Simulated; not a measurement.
## A computed series for LiFeP: response to strain

The parent structure is LiFeP (space group P4/nmm, No. 129; a = 3.646 Å, c = 5.822 Å; non-magnetic). Axes: x, y, z lie along a, b, c of the conventional cell.

Strains are applied to the cell and any free atomic positions relax; under biaxial strain the out-of-plane vector relaxes too.

Computed with Kohn–Sham DFT with the PBEsol functional, run with PAW and 420 eV plane waves, no spin-orbit coupling.

Notes on the quantities. energy relative to the base: free energy F; pressure: mean of the normal stresses, compression positive.

```json
[
 {"variant": "base", "shortest interatomic distance": "4.131 bohr", "energy relative to the base": "0 meV/atom", "pressure": "0.0 GPa"},
 {"variant": "biaxial strain −1.85 %, plane normal [001], relaxed out of plane", "shortest interatomic distance": "4.120 bohr", "energy relative to the base": "–", "pressure": "(withheld)"},
 {"variant": "isotropic strain +0.60 %", "shortest interatomic distance": "4.138 bohr", "energy relative to the base": "(withheld)", "pressure": "(withheld)"},
 {"variant": "isotropic strain +4.24 %", "shortest interatomic distance": "4.183 bohr", "energy relative to the base": "+47 meV/atom", "pressure": "-7.8 GPa"},
 {"variant": "uniaxial strain ε_yy = −1.04 %", "shortest interatomic distance": "4.118 bohr", "energy relative to the base": "+0.8 meV/atom", "pressure": "(withheld)"}
]
```

What belongs in the blanks?


- biaxial strain −1.85 %, plane normal [001], relaxed out of plane, pressure: 2.8 GPa
- isotropic strain +0.60 %, energy relative to the base: +1.1 meV/atom
- isotropic strain +0.60 %, pressure: -1.4 GPa
- uniaxial strain ε_yy = −1.04 %, pressure: 1.0 GPa

Without a gap, meshes like the base's 13×13×8 leave anisotropic stresses uncertain by several tenths of a GPa, and small strain energies with them. No phonon test of stability was made. Seeded moments were not kept for the base. All final runs are without spin polarisation.
